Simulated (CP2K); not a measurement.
# How a calculation on CdCO₃ (R-3c, 10 atoms in the cell) responds to its settings

```
CELL_PARAMETERS angstrom
      6.29814     0.00000     0.00000
      4.25299     4.64529     0.00000
      4.25299     1.87244     4.25119
ATOMIC_POSITIONS crystal
  Cd 0.00000 0.00000 0.00000
  Cd 0.50000 0.50000 0.50000
  C  0.25000 0.25000 0.25000
  C  0.75000 0.75000 0.75000
  O  0.25000 0.98937 0.51063
  O  0.75000 0.01063 0.48937
  O  0.51063 0.25000 0.98937
  O  0.48937 0.75000 0.01063
  O  0.98937 0.51063 0.25000
  O  0.01063 0.48937 0.75000
```

Base run A: PBEsol, GPW, DZVP-MOLOPT-SR-GTH basis, GTH-PBE potentials (GTH_POTENTIALS) (CP2K), self-consistent single point.

Its settings: CUTOFF = 500 Ry; REL_CUTOFF = 50 Ry; KPOINTS/SCHEME = MONKHORST-PACK 6 6 6; GAMMA_CENTERED = T; XC_FUNCTIONAL = PBE:PBESOL; Cd/BASIS_SET = DZVP-MOLOPT-SR-GTH; Cd/POTENTIAL = GTH-PBE-q12; C/BASIS_SET = DZVP-MOLOPT-SR-GTH; C/POTENTIAL = GTH-PBE-q4; O/BASIS_SET = DZVP-MOLOPT-SR-GTH; O/POTENTIAL = GTH-PBE-q6; METHOD = GPW; EPS_DEFAULT = 1e-10; NGRIDS = 5; SCF_GUESS = ATOMIC; EPS_SCF = 1e-07; MAX_SCF = 100; ADDED_MOS = 12; MIXING/METHOD = BROYDEN_MIXING; MIXING/ALPHA = 0.2.

The starting cell comes from a database of computed structures (which also holds hypothetical and non-ambient phases and stackings), without a prior relaxation at this level. Its lattice was rescaled by a random factor within 2.5 % of one. Values carry the incompleteness of an atom-centred basis. The potentials were made for another functional than the one used. In the base run, with a pressure of about -9 GPa the cell is away from its equilibrium volume at this level. In the base run, forces exceed 1 eV/Å.

ΔF is the free energy per atom less that of run A. 

```
run  KPOINTS/SCHEME, GAMMA_CENTERED  ΔF (meV/atom)  pressure (GPa)  largest force (eV/Å)  gap on the mesh (eV)  k-points
---  ------------------------------  -------------  --------------  --------------------  --------------------  --------
A           MONKHORST-PACK 6 6 6, T           0.00           -8.70                 1.131                 2.269       112
B     MONKHORST-PACK 3 3 3, default           0.35           -8.71                 1.133                 2.432        14
C           MONKHORST-PACK 4 4 4, T           0.03           -8.70                 1.131                 2.268        36
D     MONKHORST-PACK 5 5 5, default           0.00           -8.70                 1.131                 2.316        63
```

Run B against A: The free energy is nearly the same (within 1 meV/atom), the pressure hardly changes (-8.70 to -8.71 GPa), the largest force moves little (1.131 to 1.133 eV/Å) and the gap on the mesh goes from 2.269 to 2.432 eV.

Run C against A: The free energy is nearly the same (within 1 meV/atom), the pressure stays at -8.70 GPa, the largest force stays at 1.131 eV/Å and the gap on the mesh moves little (2.269 to 2.268 eV).

Run D against A: The free energy stays essentially unchanged (within 1 meV/atom), the pressure stays at -8.70 GPa, the largest force stays at 1.131 eV/Å and the gap on the mesh goes from 2.269 to 2.316 eV.
